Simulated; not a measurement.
Reference: MgO (Fm-3m), r2SCAN, rigid bands (plane waves, PAW, scalar-relativistic); axes and stresses refer to this cell.

```
MgO
1.0
    0.00000     2.10707     2.10707
    2.10707     0.00000     2.10707
    2.10707     2.10707     0.00000
Mg O
1 1
Direct
  0.00000   0.00000   0.00000
  0.50000   0.50000   0.50000
```

- Seebeck coefficient, n-type 1e19 cm⁻³ = -178 μV/K
- hole conductivity mass = 2.3 mₑ
- Seebeck coefficient, p-type 1e19 cm⁻³ = 506 μV/K

### Question
After one change the values are Seebeck coefficient, n-type 1e19 cm⁻³ -172 μV/K; hole conductivity mass 1.24 mₑ; Seebeck coefficient, p-type 1e19 cm⁻³ 373 μV/K. What was changed between the two runs?
(A) biaxial stress in (001) of 6 GPa (compression positive)
(B) biaxial stress in (111) of -12 GPa (compression positive)
(C) biaxial stress in (001) of -9 GPa (compression positive)
(D) biaxial stress in (111) of 3 GPa (compression positive)

### Answer
B, biaxial stress in (111) of -12 GPa (compression positive)

Masses are for dilute carriers at 300 K, harmonic means over directions unless an axis is named. Seebeck coefficients are for the stated density at 300 K, with one relaxation time for all states and whether or not that doping can be reached. Spin-orbit coupling is left out unless a row names it. Stresses and pressures are the targets of the relaxation.  The structure type is held under load, also where the real crystal would transform.
